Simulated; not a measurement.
Si (Fd-3m), PBEsol, rigid bands: Condition of this run: hydrostatic pressure -2 GPa (the target of the relaxation). band gap 0.50 eV, N_c = 3.01e19 cm⁻³ and N_v = 3.45e19 cm⁻³ at 300 K, conductivity masses of 0.284 mₑ (electrons) and 0.320 mₑ (holes). Take k_BT = 0.02585 eV.

Q: What built-in voltage has an abrupt junction with N_A = 1e17 and N_D = 1e17 cm⁻³, all dopants ionised?

A: V_bi = E_g/e − (k_BT/e) ln(N_c N_v/(N_A N_D)) = 0.50 − 0.02585 × 11.55 = 0.20 V. It follows the computed gap one for one.

Q: Find the intrinsic carrier density and the intrinsic Fermi level.

A: n_i = √(N_c N_v) exp(−E_g/2k_BT) = 3.22e19 × exp(−9.67) = 2.0e15 cm⁻³. The level lies (k_BT/2) ln(N_v/N_c) = 2 meV from mid-gap (positive towards the conduction band). Each 0.1 eV added to the gap lowers n_i by a factor of 6.9.

Q: What thermal injection velocity √(2k_BT/πm) limits a ballistic channel?

A: 1.01e7 cm/s for electrons and 9.51e6 cm/s for holes, a ratio of √(m_h/m_e) = 1.06, for dilute carriers.

Rigid, parabolic bands with the computed gap, which PBEsol puts far below silicon's measured one: the built-in voltage comes out much too low and the intrinsic density orders of magnitude too high. Masses take one relaxation time for all states. Spin-orbit coupling is left out; where it splits the top of the valence band, N_v and the p-type Seebeck coefficient come out somewhat high without it.
